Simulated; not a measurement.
Pt vacancy + C interstitial in fcc Pt. Calculation: PBE, PAW (plane waves to 420 eV).

The input as run:

Input:
```yaml
crystal:
  lattice:
    - [7.94, 0.0, 0.0]
    - [0.0, 7.94, 0.0]
    - [0.0, 0.0, 7.94]
  atoms:
    - { symbol: Pt, position: [-0.0061374346, 0.2500066344, 0.2500066344] }
    - { symbol: Pt, position: [0.2387052664, 0.0, 0.2525999856] }
    - { symbol: Pt, position: [0.2387052664, 0.2525999856, 0.0] }
    - { symbol: Pt, position: [-0.005829383, 0.0, 0.5] }
    - { symbol: Pt, position: [-0.0061374346, 0.2500066344, 0.7499933656] }
    - { symbol: Pt, position: [0.2387052664, 0.0, 0.7474000144] }
    - { symbol: Pt, position: [0.2467354814, 0.2499973644, 0.5] }
    - { symbol: Pt, position: [-0.005829383, 0.5, 0.0] }
    - { symbol: Pt, position: [-0.0061374346, 0.7499933656, 0.2500066344] }
    - { symbol: Pt, position: [0.2467354814, 0.5, 0.2499973644] }
    - { symbol: Pt, position: [0.2387052664, 0.7474000144, 0.0] }
    - { symbol: Pt, position: [-0.0034272734, 0.5, 0.5] }
    - { symbol: Pt, position: [-0.0061374346, 0.7499933656, 0.7499933656] }
    - { symbol: Pt, position: [0.2467354814, 0.5, 0.7500026356] }
    - { symbol: Pt, position: [0.2467354814, 0.7500026356, 0.5] }
    - { symbol: Pt, position: [0.511057601, 0.0, 0.0] }
    - { symbol: Pt, position: [0.5009691113, 0.2498741903, 0.2498741903] }
    - { symbol: Pt, position: [0.7572319558, 0.0, 0.2441237556] }
    - { symbol: Pt, position: [0.7572319558, 0.2441237556, 0.0] }
    - { symbol: Pt, position: [0.4977981025, 0.0, 0.5] }
    - { symbol: Pt, position: [0.5009691113, 0.2498741903, 0.7501258097] }
    - { symbol: Pt, position: [0.7572319558, 0.0, 0.7558762444] }
    - { symbol: Pt, position: [0.747374632, 0.2472929932, 0.5] }
    - { symbol: Pt, position: [0.4977981025, 0.5, 0.0] }
    - { symbol: Pt, position: [0.5009691113, 0.7501258097, 0.2498741903] }
    - { symbol: Pt, position: [0.747374632, 0.5, 0.2472929932] }
    - { symbol: Pt, position: [0.7572319558, 0.7558762444, 0.0] }
    - { symbol: Pt, position: [0.4983063481, 0.5, 0.5] }
    - { symbol: Pt, position: [0.5009691113, 0.7501258097, 0.7501258097] }
    - { symbol: Pt, position: [0.747374632, 0.5, 0.7527070068] }
    - { symbol: Pt, position: [0.747374632, 0.7527070068, 0.5] }
    - { symbol: C, position: [0.2581098361, 0.0, 0.0] }
  host:
    repeats: [2, 2, 2]
    atoms:
      - { symbol: Pt, position: [0.0, 0.0, 0.0] }
      - { symbol: Pt, position: [0.0, 0.5, 0.5] }
      - { symbol: Pt, position: [0.5, 0.0, 0.5] }
      - { symbol: Pt, position: [0.5, 0.5, 0.0] }
basis:
  ecutwfc: 420
  ecutrho_ratio: 4
  xc_grid: 2
kpoints:
  mp_grid: { grid: [6, 6, 6], shift: [0.5, 0.5, 0.5] }
hamiltonian:
  xc: pbe
  dispersion: none
  pseudopotentials: { kind: paw }
scf:
  n_extra_bands: 66
  occupations: { method: fermi_dirac, width: 0.05 }
checkpoint:
  read: qp0m0.run
  write: qp0m0.mesh.run
  write_every: 1000
  write_wavefunctions: false
output:
  forces: true
  eigenvalues: true
  eigenstates:
    kpoints:
      - [0.0, 0.0, 0.0]
    e_range: [-1.0, 1.0]
    localisation: true
```

Log, shortened and rounded:

```
WARN dft: RAYON_NUM_THREADS=4 ignored (pool sized by the plan → 4); use --threads N
Pseudopotentials: kind: paw
Pseudopotential: Pt, paw, valence charge 18
Pseudopotential: C, paw, valence charge 4
Functional definition: PBE
Crystal: 32 atoms, lattice volume = 500.566 Å³
Basis set: ecut = 420 eV, 9795 PW (Γ), exchange–correlation on 108×108×108 points (8 copies of the dense FFT grid, shifted against one another)
Bands: 347, of which v1, the nominal top of the filled ones, is band 281 counted from 1 (280 counted from 0)
Symmetry: 8 space group operations
Space group: P4mm (ITA 99), of the structure as read, at distance tolerance 7.9e-5 Å
k-points: 18 of 216 (time reversal used)
Initial density: read from a saved state, or passed on in memory by an earlier SCF of this step, an earlier step, the calling program or the single point that …
Stability of the state it starts from, as read at its close in the unpolarized treatment …
Initial wavefunctions: pseudopotential atomic-orbital guess
Eigensolver: davidson
Functional: x = pbe(κ = 0.804, μ = 0.219515), c = pbe(β = 0.066725)
iter 1 solved again at ethr=4.46e-8 eV; its pass at ethr=3.10e-3 eV (dr2=2.51e-4 eV) is discarded
SCF iter   1: F=—  HF=-388462.460991 eV  |F-HF|=—  |Δ(HF+E_count)|=         —  Δρ=1.46e-6  dr2=1.43e-8  ethr=4.46e-8  ⟨swp⟩=4.0  Hψ=39135  notcnv=0
all-band conjugate gradients solve this SCF's bands
preconditioner: auto → Kerker (q_TF=auto, 2.781 Å⁻¹)
SCF iter   2: F=—  HF=-388462.463100 eV  |F-HF|=—  |Δ(HF+E_count)|=   2.11e-3  Δρ=7.62e-7  dr2=4.02e-9  ethr=2.54e-12  ⟨swp⟩=5.1  Hψ=29473  notcnv=0
SCF iter   3: F=-388462.463100 eV  HF=-388462.463100 eV  |F-HF|=1.51e-9  |Δ(HF+E_count)|=  3.49e-10  Δρ=5.20e-7  dr2=2.20e-9  ethr=1.00e-12  ⟨swp⟩=1.0  Hψ=12564  notcnv=0
SCF 1 converged in 3 iterations: F = -388462.463100 eV  dr2 = 2.20e-9
NSCF: frozen V_eff on 1 k-points
SCF converged after 3 iterations
Free energy (F): -388462.463100 eV
Harris-Foulkes:  -388462.463100 eV  (|F-HF|=1.51e-9)
Internal energy: -388462.028457 eV  (E = F + TS)
E sigma→0 (E₀):  -388462.245779 eV
Entropy (-TS):   -0.434643 eV (-13.583 meV/atom)
Fermi energy:    21.636095 eV
--- Per-component energies (eV) ---
  E_band       = -4815.583116
  E_kinetic    = 19839.604502
  E_local      = -49185.344958  (includes V_loc(G=0)·N_el)
  E_nonlocal   = 6221.977309
  E_hartree    = 18346.664537
  E_xc         = -8157.498356
  E_vxc        = -9439.860789  (∫ρ·V_xc dr)
  E_paw        = -293170.901367  (= ΣΔE_a)
  E_vpaw       = -8945.301807  (= ΣTr[D̂ρ^β])
  E_aug_tail   = 0.006245  (compensation charges beyond the density's cutoff)
  E_ewald      = -82356.536369
  E_smearing   = -0.434643  (= −TS)
  E_closure    = 0.000000  (closes the sum)
  Σ components = -388462.463100   (vs F -388462.463100, Δ=0.00e0)
  [band-id]    e_kinetic+e_local+e_nonlocal+2·e_hartree+e_vxc+e_vpaw+e_augmentation_tail = -4815.590424   (vs E_band -4815.583116, Δ=-7.31e-3)
--- Forces (eV/Å), atoms counted from 1 ---
  atom   1  Pt    -0.00117061     0.00017519     0.00017519
  atom   2  Pt     0.00131251    -0.00000000    -0.00161077
  atom   3  Pt     0.00131251    -0.00161077     0.00000000
  atom   4  Pt     0.00034163     0.00000000     0.00000000
  atom   5  Pt    -0.00117061     0.00017519    -0.00017519
  atom   6  Pt     0.00131251    -0.00000000     0.00161077
  atom   7  Pt     0.00012144     0.00001510     0.00000000
  atom   8  Pt     0.00034163     0.00000000     0.00000000
  atom   9  Pt    -0.00117061    -0.00017519     0.00017519
  atom  10  Pt     0.00012144     0.00000000     0.00001510
  atom  11  Pt     0.00131251     0.00161077     0.00000000
  atom  12  Pt    -0.00010780    -0.00000000     0.00000000
  atom  13  Pt    -0.00117061    -0.00017519    -0.00017519
  atom  14  Pt     0.00012144     0.00000000    -0.00001510
  atom  15  Pt     0.00012144    -0.00001510     0.00000000
  atom  16  Pt    -0.00378316    -0.00000000     0.00000000
  atom  17  Pt    -0.00073511    -0.00071780    -0.00071780
  atom  18  Pt     0.00048544    -0.00000000    -0.00006173
  atom  19  Pt     0.00048544    -0.00006173     0.00000000
  atom  20  Pt     0.00278208    -0.00000000     0.00000000
  atom  21  Pt    -0.00073511    -0.00071780     0.00071780
  atom  22  Pt     0.00048544    -0.00000000     0.00006173
  atom  23  Pt    -0.00110162    -0.00010296     0.00000000
  atom  24  Pt     0.00278208     0.00000000     0.00000000
  atom  25  Pt    -0.00073511     0.00071780    -0.00071780
  atom  26  Pt    -0.00110162    -0.00000000    -0.00010296
  atom  27  Pt     0.00048544     0.00006173     0.00000000
  atom  28  Pt    -0.00125032    -0.00000000     0.00000000
  atom  29  Pt    -0.00073511     0.00071780     0.00071780
  atom  30  Pt    -0.00110162    -0.00000000     0.00010296
  atom  31  Pt    -0.00110162     0.00010296     0.00000000
  atom  32  C      0.00324415     0.00000000     0.00000000
  max |Σ_I F_I| component: 1.58e-6 eV/Å
--- Band table (eV; the first three rows and the last of 18) ---
  k-point 0: bands = [bands 270 to 291 of 347] ["21.3501", "21.4031", "21.4322", "21.5328", "21.5373", "21.5732", "21.6214", "21.6719", "21.6908", "21.7613", "21.8328", "21.8599", "21.9617", "21.9773", "22.0731", "22.0773", "22.0884", "22.0916", "22.1006", "22.2255", "22.2942", "22.5152"]
  k-point 1: bands = [bands 270 to 291 of 347] ["21.2182", "21.2788", "21.2952", "21.3378", "21.3900", "21.4107", "21.4554", "21.4943", "21.5602", "21.6285", "21.7264", "21.7563", "21.8395", "21.8623", "21.8873", "22.0350", "22.0672", "22.0798", "22.0830", "22.1438", "22.2619", "22.4204"]
  k-point 2: bands = [bands 270 to 291 of 347] ["21.1522", "21.1909", "21.2168", "21.2623", "21.2842", "21.3117", "21.3434", "21.3737", "21.4112", "21.4680", "21.5006", "21.5483", "21.5650", "21.6044", "21.6500", "21.7018", "21.8840", "22.0604", "22.0665", "22.0755", "22.0957", "22.1102"]
  k-point 17: bands = [bands 270 to 291 of 347] ["21.5423", "21.5826", "21.6182", "21.6303", "21.6430", "21.6828", "21.6982", "21.7050", "21.7245", "21.7530", "21.7584", "21.7781", "21.7862", "21.8015", "21.8265", "21.8370", "21.8463", "21.8605", "22.6226", "22.7977", "22.9421", "23.2093"]
```
